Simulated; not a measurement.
```xyz
54
Lattice="-0.0266 8.5857 8.5857 8.5857 -0.0266 8.5857 8.5852 8.5852 -0.0261" Properties=species:S:1:pos:R:3 pbc="T T T"
Al    -0.0016    -0.0016    -0.0014
Al     2.8600     2.8600    -0.0098
Al     5.7200     5.7200    -0.0135
Al     2.8601    -0.0096     2.8605
Al     5.7201     2.8510     2.8508
Al     8.5818     5.7128     2.8431
Al     5.7220    -0.0158     5.7199
Al     8.5835     2.8414     5.7123
Ga    11.4453     5.7053     5.7063
Al    -0.0096     2.8601     2.8605
Al     2.8510     5.7201     2.8508
Al     5.7128     8.5818     2.8431
Al     2.8525     2.8525     5.7192
Ga     5.7139     5.7139     5.7134
Al     8.5727     8.5727     5.7040
Al     5.7136     2.8423     8.5826
Al     8.5756     5.7039     8.5744
Ga    11.4363     8.5668     8.5678
Al    -0.0158     5.7220     5.7199
Al     2.8414     8.5835     5.7123
Ga     5.7053    11.4453     5.7063
Al     2.8423     5.7136     8.5826
Al     5.7039     8.5756     8.5744
Ga     8.5668    11.4363     8.5678
Ga     5.7057     5.7057    11.4461
Al     8.5676     8.5676    11.4358
Al    11.4232    11.4232    11.4263
As     1.4297     1.4297     1.4300
As     4.2907     4.2907     1.4230
As     7.1550     7.1550     1.4135
As     4.2917     1.4215     4.2913
As     7.1576     4.2778     4.2788
As    10.0118     7.1492     4.2700
As     7.1557     1.4128     7.1553
As    10.0111     4.2686     7.1496
As    12.8876     7.1371     7.1378
As     1.4215     4.2917     4.2913
As     4.2778     7.1576     4.2788
As     7.1492    10.0118     4.2700
As     4.2789     4.2789     7.1580
As     7.1501     7.1501     7.1516
As    10.0066    10.0066     7.1280
As     7.1503     4.2697    10.0124
As    10.0027     7.1321    10.0118
As    12.8747    10.0030    10.0042
As     1.4128     7.1557     7.1553
As     4.2686    10.0111     7.1496
As     7.1371    12.8876     7.1378
As     4.2697     7.1503    10.0124
As     7.1321    10.0027    10.0118
As    10.0030    12.8747    10.0042
As     7.1420     7.1420    12.8828
As     9.9973     9.9973    12.8701
As    12.8551    12.8551    12.8554
```

The mixing enthalpy is taken against the end members in the zinc blende type, relaxed in the same cell and mesh.

All values below come from PBE (plane waves to 420 eV, PAW). Scalar-relativistic, without spin–orbit coupling; PBE gaps are too small against experiment. Its k-point mesh 2×2×2 shifted by 0.5, 0.5, 0.5, Fermi–Dirac width 0.01 eV. This coarse shifted mesh breaks the cubic symmetry and shears the cell slightly, even for the pure end members, so the small spread among bonds of one kind can't be put down to alloying.

Task: Give the composition and order of this alloy cell, and its volume, bond lengths, mixing enthalpy and gap.

Result: A 54-atom cell of (Al,Ga)As started in the zinc blende structure, site fractions Al 0.778, Ga 0.222, short-range order -0.07 among the nearest mixed sites of the first mixed sublattice (0 is random, a negative value favours unlike neighbours), space group Cm at the end.
```
Quantity                                                                                               Result
----------------------------------------------------------  -------------------------------------------------
volume per atom                                                                                      23.55 Å³
Al–As bonds (within 1.22 times the sum of covalent radii)        2.480 Å on average, from 2.478 to 2.483 (84)
As–Ga bonds (within 1.22 times the sum of covalent radii)        2.489 Å on average, from 2.486 to 2.491 (24)
mixing enthalpy per site of the mixed sublattice                                                        4 meV
departure of the mean lattice parameter from Vegard's line  under 0.15 %, inside the noise of the relaxations
PBE gap over the mesh and listed points off it                                                        1.24 eV
```
